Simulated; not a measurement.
Substrate model: C(100) 2x1 dimer surface, 2 rows of 3 dimers, 6 layers, bottom layer H-capped and fixed, every top atom capped by H; cell 10.1 x 7.5 Å; about 4 Å thick over the host's atoms, 24 atoms held. These are PBE-D3(BJ) (plane waves to 420 eV, PAW) values and carry that method's errors. Sampling: 1x2x1 k points. The slab states were run without spin polarisation. Slab thickness, cell and mesh are as stated and are not converged limits. Barriers come from a climbing-image nudged elastic band between relaxed ends, or a saddle search from its top (force threshold 0.05 eV/Å), without zero-point or thermal terms. The program's default check of the saddle order raised no doubt, which doesn't prove first order. The ends were relaxed from one prepared geometry each.

Consider this step: the surface fragment of AlH3 exchanges a second ligand with a neighbouring C-H group. It starts from the surface left by an earlier step (AlH3 exchanges a ligand with a surface C-H group and H2 forms), after H2 has left. Bonds to break: C(65)-H(78), Al(a0)-H(a3). Bonds to form or keep: C(65)-Al(a0), H(78)-H(a3).

Relaxed start, atoms near the reaction:

```csv
atom,x (Å),y (Å),z (Å)
C(0),11.124,0.628,6.359
C(1),2.710,0.627,6.360
C(2),10.766,1.885,5.543
C(3),3.069,1.883,5.541
C(5),4.403,1.885,4.668
H(14),3.136,0.627,7.372
H(15),10.699,0.627,7.372
C(16),11.119,3.144,6.358
C(17),2.709,3.144,6.346
C(18),10.766,4.402,5.543
C(19),3.069,4.405,5.541
C(21),4.403,4.402,4.668
H(30),3.084,3.144,7.397
H(31),10.703,3.144,7.375
C(32),11.124,5.660,6.359
C(33),2.710,5.661,6.360
H(46),3.136,5.661,7.372
H(47),10.700,5.661,7.372
C(48),6.093,0.620,6.347
C(49),7.735,0.626,6.355
C(50),5.735,1.886,5.543
C(51),8.091,1.887,5.545
C(52),6.914,1.889,4.596
C(53),9.429,1.888,4.672
C(54),6.918,0.630,3.776
C(55),9.431,0.629,3.700
H(62),8.157,0.624,7.370
H(63),5.669,0.602,7.358
C(64),6.060,3.144,6.398
C(65),7.738,3.144,6.368
C(66),5.735,4.402,5.543
C(67),8.091,4.400,5.545
C(68),6.914,4.398,4.596
C(69),9.429,4.400,4.672
C(70),6.915,3.144,3.779
C(71),9.430,3.144,3.701
C(72),5.737,3.144,2.829
C(73),8.095,3.144,2.830
H(78),8.199,3.144,7.369
C(80),6.093,5.668,6.347
C(81),7.735,5.661,6.355
C(83),8.097,-0.629,5.538
C(86),6.918,5.657,3.776
C(87),9.431,5.659,3.700
H(94),8.156,5.664,7.370
H(95),5.670,5.686,7.358
Al(a0),5.164,3.144,8.179
H(a2),4.817,1.797,8.968
H(a3),4.844,4.489,8.981
```

### Question
What does the calculation give for this step?

### Answer
Barrier 2.42 eV forward and 0.40 eV back, reaction energy +2.01 eV (the top comes from a saddle search started at the highest image of an unfinished band).

### Question
How long are the bonds that change, at the top of the path?

### Answer
```tsv
pair	start (Å)	top (Å)	end (Å)
C(65)-H(78)	1.10	1.87	3.52
C(65)-Al(a0)	3.15	2.08	1.94
H(78)-H(a3)	3.96	0.93	0.76
Al(a0)-H(a3)	1.60	1.78	2.41
```

Here AlH3 is the monomer.
